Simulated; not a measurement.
Run on GeTe (R3m, 2 atoms in the cell): zone-centre phonon calculation.

Method: PBE (plane waves, PAW).

```xyz
2
Lattice="2.1008 1.2129 3.6901 -2.1008 1.2129 3.6901 0.0000 -2.4258 3.6901" Properties=species:S:1:pos:R:3 pbc="T T T"
Ge     0.0000     0.0000    10.9842
Te     0.0000     0.0000     5.8537
```

Reference input (self-consistent single point, DFT, PBE, plane waves, default PAW files): basis.ecutwfc = 420 eV; kpoints.mp_grid.grid = 7 7 7; hamiltonian.xc = pbe; hamiltonian.pseudopotentials = {kind: paw} (the program's default PAW files); scf.occupations.method = fixed. This run's input differs from it in these lines:

```diff
@@ -17,6 +17,6 @@
   occupations: { method: fixed }
-output:
-  forces: true
-  eigenvalues: true
-  stress: true
+phonons:
+  method: dfpt
+  dielectric: true
+  rigid_motions: translations
```

Output, abridged:

```
SCF iter   1: F=—  HF=-11275.129946 eV  |F-HF|=—  |Δ(HF+E_count)|=         —  Δρ=1.69e-3  dr2=2.45e-3  ethr=1.77e-3  ⟨swp⟩=4.8  Hψ=7973  notcnv=0  defer=190
all-band conjugate gradients solve this SCF's bands
preconditioner: auto → none
SCF iter   2: F=—  HF=-11275.128343 eV  |F-HF|=—  |Δ(HF+E_count)|=   1.60e-3  Δρ=5.41e-4  dr2=9.84e-5  ethr=8.15e-6  ⟨swp⟩=2.8  Hψ=4021  notcnv=0  defer=196
   [... lines left out ...]
SCF iter   5: F=—  HF=-11275.128455 eV  |F-HF|=—  |Δ(HF+E_count)|=   2.71e-6  Δρ=2.15e-5  dr2=2.10e-7  ethr=1.49e-8  ⟨swp⟩=2.0  Hψ=2900  notcnv=0  defer=3
SCF iter   6: F=—  HF=-11275.128455 eV  |F-HF|=—  |Δ(HF+E_count)|=   3.93e-7  Δρ=6.08e-6  dr2=1.20e-8  ethr=6.99e-10  ⟨swp⟩=2.0  Hψ=2400  notcnv=0
SCF iter   7: F=—  HF=-11275.128455 eV  |F-HF|=—  |Δ(HF+E_count)|=   1.99e-8  Δρ=1.42e-6  dr2=9.83e-10  ethr=4.01e-11  ⟨swp⟩=2.0  Hψ=3400  notcnv=0
SCF iter   8: F=-11275.128455 eV  HF=-11275.128455 eV  |F-HF|=6.73e-11  |Δ(HF+E_count)|=  1.75e-10  Δρ=3.39e-7  dr2=4.28e-11  ethr=1.00e-12  ⟨swp⟩=8.7  Hψ=11590  notcnv=0
SCF 1 converged in 8 iterations: F = -11275.128455 eV  dr2 = 4.28e-11
DFPT response loops at Γ: preconditioner auto → none (the input reference at scf.mixing.eps_inf says where Resta's filter doesn't serve); β = 0.50 …
── the response to a field inside a basis, on 18×18×18 k-points: an SCF that follows is theirs, and a resumed run solves both again ──
Crystal: 2 atoms, lattice volume = 56.414 Å³
Bands: 16, of which v1, the nominal top of the filled ones, is band 15 counted from 1 (14 counted from 0)
k-points: 570 of 5832 (time reversal used)
Initial density: handed on by an earlier stage of this run
Initial wavefunctions: pseudopotential atomic-orbital guess (no wavefunctions were taken with the density)
Eigensolver: Dense (570 Hₖ)
   [... lines left out ...]
WARN: field response: inside a basis, on 18×18×18 points, no mesh in reach settles it …
WARN: field response: ε∞ stands inside a basis, on 18×18×18 points …
Free energy (F): -11275.128455 eV
Fermi energy:    8.584183 eV
   [... lines left out ...]
  optical modes at Γ + LO–TO along q̂ = [0.0000, 1.0000, 0.0000]:
      ω (cm⁻¹)  modes    IR ((D/Å)²/amu)
        111.60      1            11.5459
        155.59      1             2.8815
        155.72      1            11.5459
  optical modes at Γ + LO–TO along q̂ = [0.0000, 0.0000, 1.0000]:
      ω (cm⁻¹)  modes    IR ((D/Å)²/amu)
        111.60      2            23.0918
        167.39      1             2.8815
```

The run took 13 SCF iterations in all, over two self-consistent solutions: 8 for the ground state, the rest for the field response on the denser k-point mesh.

Summary of the result:
| Item | Result |
|---|---|
| Free energy E − TS (on the zero of these files) | -11275.1285 eV |
| Top of the valence band (on the code's own zero) | 8.58 eV |
| Gap on the k-point mesh | 0.73 eV |
| Zone-centre frequencies (cm⁻¹; negative means imaginary) | 0, 0, 0, 112, 112, 156 |
| ε∞ on 18×18×18 k-points, not yet settled with the mesh (xx, yy, zz) | 37.0, 37.0, 28.6 |
| Born charges on 18×18×18 k-points, not yet settled with the mesh (mean of the diagonal, e) | Ge 4.01, Te -4.01 |

The starting cell comes from a database of computed structures (which also holds hypothetical and non-ambient phases and stackings), without a prior relaxation at this level, so forces of 0.14 eV/Å remain on the atoms and the frequencies are not those of the relaxed crystal. Its lattice was rescaled by up to half a per cent. Spin-orbit coupling is off. The frequencies listed for the zone centre hold no LO-TO term.

Cost on one core of a shared machine: roughly 3 min.

Keys are those of the program.
